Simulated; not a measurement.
The reference is Cr in the bcc (W type) structure (space group Im-3m, No. 229; a = 2.8479 Å; non-magnetic).

The other end (x = 1) is Fe in the bcc (W type) structure (space group Im-3m, No. 229; ferromagnetic): 11.35 Å³/atom, gap zero.

The values are results of PBE (PAW; 420 eV plane waves; spin-orbit coupling left out), not measurements.

Base values:

```
Property                             Result
-----------------------------  ------------
Shortest interatomic distance      246.6 pm
Magnetic state                 non-magnetic
Largest site moment                 0.00 μB
```

It is then changed as follows: a fraction x = 0.25 of the Cr sites is given to Fe, ordered in a cell of 4 atoms (starting symmetry Cmmm) and fully relaxed.

Tabulated Pauling electronegativity and covalent radius: Cr 1.66, 1.39 Å; Fe 1.83, 1.32 Å.

Starting cell:

```xyz
4
Lattice="-1.4220 1.4220 -1.4220 1.4220 -1.4220 -1.4220 -5.6879 -5.6879 0.0000" Properties=species:S:1:pos:R:3 pbc="T T T"
Cr     0.0000     0.0000     0.0000
Cr    -4.2659    -4.2659    -1.4220
Cr    -2.8439    -2.8439     0.0000
Fe    -1.4220    -1.4220    -1.4220
```

### Question
What does the calculation give for the shortest interatomic distance, mixing energy, magnetic state and largest site moment after the change?

### Answer
The shortest interatomic distance shrinks by 1.85 pm to 244.8 pm; the mixing energy comes out as +0.04 eV/atom (to 0.01 eV only: unlike meshes or grids); the magnetic state becomes ferromagnetic (base: non-magnetic); the largest site moment goes from zero to 1.94 μB.

The magnetic state is the one reached from the starting moments; the real material's order can differ, and small cells can't hold many antiferromagnetic ones. Each cell is one ordered arrangement of few atoms, which overstates ordering effects compared with a random alloy. Stability against distortions was not tested. Starting moments died away, wholly or in part, for the base; another magnetic solution may exist. Spin-polarised in the final run: Cr3Fe and Fe; the other runs are not. Real Cr is antiferromagnetic at low temperature and ambient pressure, an order that this cell doesn't hold.
